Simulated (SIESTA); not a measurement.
# Short convergence ladders for a (001) slab of Lu (cut from a parent of space group no. 194; 4 atoms in the cell)

```
Lu
1.0
    3.48250     0.00000     0.00000
   -1.74125     3.01593     0.00000
    0.00000     0.00000    22.28341
Lu
4
Direct
  0.66667   0.33333   0.43805
  0.33333   0.66667   0.31413
  0.66667   0.33333   0.68586
  0.33333   0.66667   0.56196
```

Base method: SIESTA with GGA PBE, numerical atomic orbitals DZP, PseudoDojo PBE standard norm-conserving potentials (rewritten from UPF to PSML).

Base settings: XC.functional = GGA; XC.authors = PBE; potentials = PseudoDojo PBE standard; PAO.BasisSize = DZP; PAO.EnergyShift = 0.005 Ry; MeshCutoff = 300 Ry; kgrid.MonkhorstPack = 5 5 1; OccupationFunction = MP; OccupationMPOrder = 0; ElectronicTemperature = 100 meV.

**The vacuum**

The mesh stays at the base's, so the ladder's end is converged at best in this setting alone.

Only quantities that move along the ladder and can be compared are tabulated; forces are left out, as grid noise moves with the cell.

```tsv
vacuum between outermost atoms (Å)	free energy less the last step's (meV/atom)
3.0	-417.58
4.0	-277.24
5.0	-119.68
7.0	-7.33
10.0	0.11
14.0	0.55
20.0	0.28
30.0	0.00
```

Smallest vacuum between outermost atoms (Å) that holds the free energy within 5 meV/atom of the last step, with all finer ones: 10.0; the step before is off by 7.3 meV/atom.

**The k-point mesh**

Only quantities that move along the ladder and can be compared are tabulated.

| kgrid.MonkhorstPack | free energy less the last step's (meV/atom) | largest difference of a force vector from the last step's (eV/Å) |
|---|---|---|
| 2 2 1 | -387.03 | 0.209 |
| 4 4 1 | 36.51 | 0.057 |
| 5 5 1 | 8.59 | 0.016 |
| 7 7 1 | 2.37 | 0.030 |
| 9 9 1 | -1.02 | 0.017 |
| 13 13 1 | 0.16 | 0.008 |
| 17 17 1 | 0.06 | 0.002 |
| 24 24 1 | 0.01 | 0.000 |
| 28 28 1 | 0.00 | 0.000 |

Coarsest kgrid.MonkhorstPack that holds the forces within 0.005 eV/Å of the last step, with all finer ones: 17 17 1; the step before is off by 0.008 eV/Å.

Coarsest kgrid.MonkhorstPack that holds the free energy within 2 meV/atom of the last step, with all finer ones: 9 9 1; the step before is off by 2.4 meV/atom.

**The cutoff of the real-space grid**

The mesh stays at the base's, so the ladder's end is converged at best in this setting alone.

Only quantities that move along the ladder and can be compared are tabulated.

```csv
MeshCutoff,free energy less the last step's (meV/atom),largest difference of a force vector from the last step's (eV/Å)
150 Ry (175 Ry used),-87.83,0.012
180 Ry (180 Ry used),-34.68,0.009
210 Ry (223 Ry used),-28.53,0.002
255 Ry (260 Ry used),-25.71,0.002
300 Ry (311 Ry used),-16.85,0.001
360 Ry (365 Ry used),-8.58,0.001
450 Ry (462 Ry used),-3.87,0.003
600 Ry (700 Ry used),0.00,0.000
```

Coarsest MeshCutoff that holds the forces within 0.01 eV/Å of the last step, with all finer ones: 180 Ry (180 Ry used); the step before is off by 0.012 eV/Å.

Coarsest MeshCutoff that holds the free energy within 5 meV/atom: not settled: the last two steps still differ by 3.9 meV/atom, over half the tolerance, so the ladder does not show it.

On the base run: the starting cell has typed, rounded lattice constants, without a prior relaxation at this level. The slab is cut from that crystal, and its faces are unrelaxed. Its lattice was rescaled by up to half a per cent. Values carry the incompleteness of an atom-centred basis. Without a gap this mesh is coarse (it stands for a supercell whose shortest in-plane vector is 17 Å).
